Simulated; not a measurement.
We consider cubic perovskite PbTiO3 (cubic high-temperature phase), described by revPBE (PAW).

Settings: plane-wave cutoff 520 eV, 8×8×8 k mesh, Fermi–Dirac smearing 0.01 eV, no spin polarisation, scalar-relativistic PAW data made under PBE.

Response to compression and expansion:

```json
[
 {"V (Å³/atom)": "11.949", "P (GPa)": "11.58", "direct gap at Γ (eV)": "2.713", "smallest gap on the k mesh (eV)": "1.625"},
 {"V (Å³/atom)": "12.204", "P (GPa)": "7.29", "direct gap at Γ (eV)": "2.672", "smallest gap on the k mesh (eV)": "1.653"},
 {"V (Å³/atom)": "12.458", "P (GPa)": "3.44", "direct gap at Γ (eV)": "2.629", "smallest gap on the k mesh (eV)": "1.677"},
 {"V (Å³/atom)": "12.712", "P (GPa)": "0.00", "direct gap at Γ (eV)": "2.586", "smallest gap on the k mesh (eV)": "1.697"},
 {"V (Å³/atom)": "12.966", "P (GPa)": "-3.09", "direct gap at Γ (eV)": "2.542", "smallest gap on the k mesh (eV)": "1.714"},
 {"V (Å³/atom)": "13.221", "P (GPa)": "-5.85", "direct gap at Γ (eV)": "2.498", "smallest gap on the k mesh (eV)": "1.727"},
 {"V (Å³/atom)": "13.475", "P (GPa)": "-8.32", "direct gap at Γ (eV)": "2.454", "smallest gap on the k mesh (eV)": "1.736"}
]
```

The fundamental gap (1.70 eV at the equilibrium volume, with added k points) lies elsewhere than Γ–Γ.

Note: the relaxation could not lower the start's symmetry, so the cell can be a saddle point above a distorted one.

Spin–orbit coupling is not included; with these elements it can move the gap by several tenths of an eV or more.
